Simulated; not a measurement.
HfSi2: response to strain

Base system: HfSi$_{2}$ (space group Cmcm, No. 63; a = 3.683 Å, b = 14.598 Å, c = 3.658 Å). Axes: x, y, z lie along a, b, c of the conventional cell.

Strains are applied to the cell and any free atomic positions relax; under biaxial strain the out-of-plane vector relaxes too.

All numbers come from PBE/PAW, spin-orbit coupling left out.

Notes on the quantities. pressure: mean of the normal stresses, compression positive; energy relative to the base: free energy F.

```json
[
 {"change": "base", "pressure": "0.0 GPa", "volume per atom": "16.39 Å³", "energy relative to the base": "0 meV/atom"},
 {"change": "biaxial strain −3.92 %, plane normal [001], relaxed out of plane", "pressure": "6.9 GPa", "volume per atom": "15.53 Å³", "energy relative to the base": "+40 meV/atom"},
 {"change": "biaxial strain −3.18 %, plane normal [001], relaxed out of plane", "pressure": "5.5 GPa", "volume per atom": "15.69 Å³", "energy relative to the base": "+26 meV/atom"},
 {"change": "biaxial strain +2.12 %, plane normal [001], relaxed out of plane", "pressure": "-3.1 GPa", "volume per atom": "16.87 Å³", "energy relative to the base": "+10 meV/atom"},
 {"change": "biaxial strain +4.68 %, plane normal [001], relaxed out of plane", "pressure": "-6.1 GPa", "volume per atom": "17.46 Å³", "energy relative to the base": "+47 meV/atom"},
 {"change": "isotropic strain −2.96 %", "pressure": "(withheld)", "volume per atom": "14.98 Å³", "energy relative to the base": "+58 meV/atom"},
 {"change": "isotropic strain +4.33 %", "pressure": "-12.8 GPa", "volume per atom": "18.61 Å³", "energy relative to the base": "+99 meV/atom"},
 {"change": "uniaxial strain ε_xx = +0.65 %", "pressure": "-0.9 GPa", "volume per atom": "16.50 Å³", "energy relative to the base": "(withheld)"},
 {"change": "uniaxial strain ε_zz = +1.77 %", "pressure": "-2.4 GPa", "volume per atom": "16.68 Å³", "energy relative to the base": "+4.2 meV/atom"},
 {"change": "tensor shear ε_xz = +2.42 %", "pressure": "0.6 GPa", "volume per atom": "16.38 Å³", "energy relative to the base": "+15 meV/atom"}
]
```

Task: Complete the table.

Result: 
- isotropic strain −2.96 %, pressure: 14.3 GPa
- uniaxial strain ε_xx = +0.65 %, energy relative to the base: +0.5 meV/atom

Without a gap, meshes like the base's 13×13×13 leave anisotropic stresses uncertain by several tenths of a GPa, and small strain energies with them. Stability against distortions was not tested. The final runs are not spin-polarised.
